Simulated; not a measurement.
The reference is Fe in the hcp (Mg type) structure (space group P6_3/mmc, No. 194; a = 2.429 Å, c = 3.842 Å; non-magnetic; a cell from a computed database, its experimental status unchecked).

The other end (x = 1) is Ru in the hcp (Mg type) structure (space group P6_3/mmc, No. 194): 13.32 Å³/atom, gap zero.

Method: PBEsol (plane waves to 420 eV, PAW, no spin-orbit coupling).

Ru replaces a fraction x of Fe; each row is one arrangement (x, atoms in the cell, starting space group or random), fully relaxed.

One change was made to it. Results:

```csv
quantity,base,after
mixing energy (to 0.01 eV only: unlike meshes or grids),–,+0.12 eV/atom
volume per atom,9.81 Å³,11.18 Å³
band gap,zero,zero
```

Question: Which of these changes matches the shifts?
(A) x(Ru) = 0.625, 8 atoms, Pmm2
(B) x(Ru) = 0.333, 6 atoms, P-3m1
(C) x(Ru) = 0.375, 8 atoms, P1

Answer: B, x(Ru) = 0.333, 6 atoms, P-3m1. For comparison, the mixing energy in the other runs: x(Ru) = 0.375, 8 atoms, P1 gives +0.06 eV/atom; x(Ru) = 0.625, 8 atoms, Pmm2 gives +0.06 eV/atom.

The magnetic state is the one reached from the starting moments; the real material's order can differ, and small cells can't hold many antiferromagnetic ones. These are small ordered cells, not random alloys; other orderings at the same x differ. Stability against distortions was not tested. Seeded moments were not kept for x(Ru) = 0.333, 6 atoms, P-3m1, the base, x(Ru) = 0.375, 8 atoms, P1 and x(Ru) = 0.625, 8 atoms, Pmm2. Spin-polarised in the final run: Fe3Ru5; the other runs are not. This is not the structure that Fe has at room temperature and ambient pressure.

The program is a quantum-chemistry and plane-wave code.
